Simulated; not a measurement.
The reference is RbBr in the rock salt structure (space group Fm-3m, No. 225; a = 6.843 Å). Axes: x, y, z lie along the cube axes.

Computed with Kohn–Sham DFT with the PBEsol functional, run with PAW and 420 eV plane waves, no SOC.

Strains are applied to the cell and any free atomic positions relax; under biaxial strain the out-of-plane vector relaxes too.

One change was made to it. Results:

The valence-band top at Γ (three highest levels, from the VBM) changes from 0.00, 0.00, 0.00 eV to 0.00, -0.07, -0.07 eV; the valley order (the lowest conduction-band minima on the path, energy above the VBM, named in the base's zone) changes from Γ 4.22 eV; X along ⟨100⟩ 5.50 eV to Γ 4.13 eV; X along [001] 5.47 eV; the energy increases by 1.8 meV/atom; the shortest interatomic distance rises by 0.020 Å (3.422 Å → 3.442 Å).

**Question.** Which of these changes matches the shifts?
A) biaxial strain +0.42 %, plane normal [111], relaxed out of plane
B) biaxial strain +2.08 %, plane normal [111], relaxed out of plane
C) biaxial strain −1.67 %, plane normal [111], relaxed out of plane

**Answer.** B, biaxial strain +2.08 %, plane normal [111], relaxed out of plane. For comparison, the valley order in the other runs: biaxial strain −1.67 %, plane normal [111], relaxed out of plane gives Γ 4.23 eV; X along [010] 5.45 eV; biaxial strain +0.42 %, plane normal [111], relaxed out of plane gives Γ 4.21 eV; X along [001] 5.49 eV.

The levels and masses belong to the bands next to the band gap. No phonon test of stability was made.
